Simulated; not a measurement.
Structure of melt-quenched, partly crystallised Ti₂₀Al₁₈C₁₂ (periodic cell):

```xyz
50
Lattice="8.9193 0.0000 0.0000 0.0000 8.9193 0.0000 0.0000 0.0000 8.9193" Properties=species:S:1:pos:R:3 pbc="T T T"
Ti     1.6077     0.3155     6.8084
Ti     7.4250     3.7631     1.1386
Ti     7.8670     3.8033     4.1568
Ti     0.9774     8.0758     0.3932
Ti     0.2442     5.9495     2.2847
Ti     7.0980     7.8885     1.2792
Ti     8.7429     5.7324     8.1846
Ti     4.5156     3.3413     0.9858
Ti     1.9788     3.7297     3.2049
Ti     6.2544     5.7484     2.8481
Ti     7.8554     8.0621     4.1176
Ti     8.7597     1.2419     2.1104
Ti     2.2145     1.5468     0.8156
Ti     1.8366     8.1913     3.3741
Ti     2.8115     6.6934     7.6766
Ti     0.8542     6.2599     5.2506
Ti     3.2643     6.0007     1.7265
Ti     8.8498     2.0908     8.2156
Ti     1.9682     4.0740     8.8640
Ti     5.6338     5.8773     8.7838
Al     3.9672     1.6594     7.6915
Al     6.5631     5.8504     5.7568
Al     6.2839     1.5678     2.8827
Al     4.2979     8.6821     0.8302
Al     5.1406     8.0538     3.3853
Al     6.3745     1.4157     5.7556
Al     4.1247     4.3155     6.8840
Al     0.8906     3.7762     6.2386
Al     3.6854     8.6983     5.3943
Al     3.6692     5.9898     4.7180
Al     0.3336     1.5497     4.8693
Al     3.6509     1.4427     2.9882
Al     6.3323     1.4251     0.0591
Al     2.9677     2.3646     5.3967
Al     6.7427     3.6344     7.3486
Al     5.4019     8.0551     7.1752
Al     4.9608     3.6461     3.8891
Al     7.9843     8.4238     7.2423
C      5.0797     7.0703     1.6007
C      2.8425     8.8663     8.4224
C      2.0452     5.9410     3.4982
C      3.8117     4.9975     8.7600
C      0.0416     8.0625     2.3589
C      7.9294     5.9711     4.2302
C      1.4956     6.0442     0.4653
C      0.0632     3.5455     2.4652
C      8.0777     0.4435     0.1582
C      0.7049     2.9903     1.2897
C      0.7359     7.3454     7.1362
C      7.4460     5.8066     0.9897
```

The numbers are results of PBE, scalar-relativistic without spin-orbit coupling (plane waves to 420 eV, PAW), not measurements.

The cell was made by melting and quenching with the CHGNet potential and then relaxed with DFT. The hot cell started wider than the set density and was brought back towards it in steps. It is the lowest in DFT energy of 2 quenches. It is a model cell: composition and starting density were chosen by hand, and all elements were melted together. No dispersion term was used. Its density started from a set value of 3.76 and ended at 3.71 g/cm³. The quench (nominally 380 K/ps over its main leg) was far faster than any real one, so the model tends to hold more defects than a real film. The cell is not fully amorphous: part of the titanium and carbon has ordered as in rocksalt TiC, beside an Al-rich region, and the averages below mix the two. A cell of this size samples the disorder only roughly. The volume was free in the relaxation, at fixed shape. Stress components on the final sampling reach 2.6 GPa. On a 2×2×2 Γ-centred mesh force components of up to 0.20 eV/Å stay, since the relaxation ran on one k-point at (1/4, 1/4, 1/4).

Bonds are counted up to Ti-Ti 3.78 Å, Ti-Al 3.48 Å, Ti-C 2.58 Å, Al-Al 3.00 Å, Al-C 2.34 Å, C-C 1.66 Å. The Al-Al limit cuts through the first shell: more Al-Al pairs lie just beyond it, so the mean Al-Al length and the coordination of Al come out lower than with a wider limit.

Give the coordination numbers, mean bond lengths and angles.


- Mean coordination of Ti: 15.35 (2 with 13, 2 with 14, 8 with 15, 4 with 16, 3 with 17, 1 with 18)
- Mean coordination of Al: 9.67 (1 with 6, 2 with 8, 6 with 9, 3 with 10, 5 with 11, 1 with 13)
- Mean coordination of C: 6.08 (11 with 6, 1 with 7)
- Mean Ti-Ti bond: 3.073 Å (spread 0.223 Å, 80 counted)
- Mean Ti-Al bond: 2.984 Å (spread 0.226 Å, 86 counted)
- Mean Al-Al bond: 2.763 Å (spread 0.102 Å, 39 counted)
- Mean Ti-C bond: 2.169 Å (spread 0.090 Å, 61 counted)
- Bond angle at Ti: mean 94.9°, spread 35.3°
- Bond angle at Al: mean 96.1°, spread 33.9°
- Bond angle at C: mean 105.1°, spread 31.9°
